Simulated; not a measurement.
# One base run on CsI (Pm-3m, 2 atoms in the cell) and variants with one or two settings moved

```xyz
2
Lattice="4.7748 0.0000 0.0000 0.0000 4.7748 0.0000 0.0000 0.0000 4.7748" Properties=species:S:1:pos:R:3 pbc="T T T"
Cs     0.0000     0.0000     0.0000
I      2.3874     2.3874     2.3874
```

Base run A: PBE0, PAW files made with PBE, self-consistent single point.

Its settings: basis.ecutwfc = 420 eV; kpoints.mp_grid.grid = 4 4 4; hamiltonian.xc = pbe0; hamiltonian.pseudopotentials = {kind: paw} (the program's default PAW files); scf.occupations.method = fixed.

The starting cell comes from a database of computed structures (which also holds hypothetical and non-ambient phases and stackings), without a prior relaxation at this level. Its lattice was rescaled by a random factor within 2.5 % of one. Spin-orbit coupling is off. The program's pressure includes its estimate of the finite-basis (Pulay) stress.

ΔF is the free energy per atom less that of run A. A dash stands where there is no value to compare (another energy zero or no entropy term, no result, no spin, no clean gap, or a mesh too coarse for one). Absolute energies have different zeros for different potentials, functionals, Hubbard and dispersion terms and are not compared across them.

Runs D sample the zone with one or two k-points, far too few for so small a cell.

Run A gave: pressure (GPa) -0.77; gap on the mesh (eV) 5.148; k-points 10.

Runs:
- B: hamiltonian.xc: pbe0 → pbe [PBE]
- C: hamiltonian.xc: pbe0 → hse06 [HSE06]
- D: kpoints.mp_grid.grid: 4 4 4 → 2 2 2; kpoints.mp_grid.shift: default → 0.5 0.5 0.5
- E: scf.convergence.dr2_threshold: default (1e-07 eV) → 0.0001 eV
- F: scf.mixing.algorithm: default (the program chose MSR1) → broyden; scf.mixing.beta: default → 0.3
- G: scf.mixing.algorithm: default (the program chose MSR1) → anderson; scf.mixing.ndim: default → 1

What does run C change against A?

The pressure hardly changes (-0.77 to -0.74 GPa) and the gap on the mesh goes from 5.148 to 4.463 eV.

What does run B change against A?

The pressure goes from -0.77 to -0.56 GPa and the gap on the mesh goes from 5.148 to 3.495 eV.

```
run  ΔF (meV/atom)  pressure (GPa)  gap on the mesh (eV)  k-points
---  -------------  --------------  --------------------  --------
A             0.00           -0.77                 5.148        10
B                –           -0.56                 3.495        10
C                –           -0.74                 4.463        10
D            -69.7           -1.28                 8.023         1
E             0.00           -0.77                 5.148        10
F             0.00           -0.77                 5.148        10
G             0.00           -0.77                 5.148        10
```

Keys are those of the program.
